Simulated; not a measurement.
## A computed series for ZnSe: response to strain

Take ZnSe in the zinc blende structure (space group F-43m, No. 216; a = 5.7330 Å) as the base. Axes: x, y, z lie along the cube axes.

Strains are applied to the cell and any free atomic positions relax.

All numbers come from PBE, no SOC.

Candidates:
(a) uniaxial strain ε_zz = +2.00 %
(b) uniaxial strain ε_zz = −0.50 %
(c) uniaxial strain ε_zz = −1.50 %
(d) uniaxial strain ε_zz = +3.00 %

Notes on the quantities. energy relative to the base: free energy F.

Q: Order them by energy relative to the base, highest first.

A: (d) uniaxial strain ε_zz = +3.00 % (+5.2 meV/atom), (a) uniaxial strain ε_zz = +2.00 % (+2.3 meV/atom), (c) uniaxial strain ε_zz = −1.50 % (+1.3 meV/atom), (b) uniaxial strain ε_zz = −0.50 % (+0.1 meV/atom)

Stability against distortions was not tested.
